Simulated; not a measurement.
Functionals compared on the (10-11) surface of hexagonal (lonsdaleite) Si in its 1x1 cell, outermost plane spacing 0.61 Å in the ideal cut, in the program (plane waves, PAW). The structure was relaxed with PBE; the other rows are single points on it, each with its references at the same level. Cutoff 420 eV (500 eV for r2SCAN).

Model: 18-atom slab, 12.4 Å thick at the start, 7x4x1 mesh, Fermi-Dirac 0.025 eV, dipole correction, all atoms relaxed; held to the part of the start's symmetry that mesh and held atoms allow; no spin (no spin-polarised run to compare, though such a face may carry moments), no spin-orbit, no U. The slab shows no gap on its mesh. These notes are the PBE run's.

```csv
functional,surface energy (J/m²),work function of the top face (eV),rough cost of the single point
PBE,1.49,4.89,–
LDA,…,…,about 50 core-seconds (a rough figure)
PBEsol,1.58,4.92,very roughly 50 core-seconds
RPBE,1.41,4.82,roughly 60 core-seconds
r2SCAN,1.71,5.02,around 2.1 core-minutes (rough)
```

Question: Complete the blanks.

Answer: 
- LDA, surface energy (J/m²): 1.64
- LDA, work function of the top face (eV): 5.06

The program is a code for electronic structure.
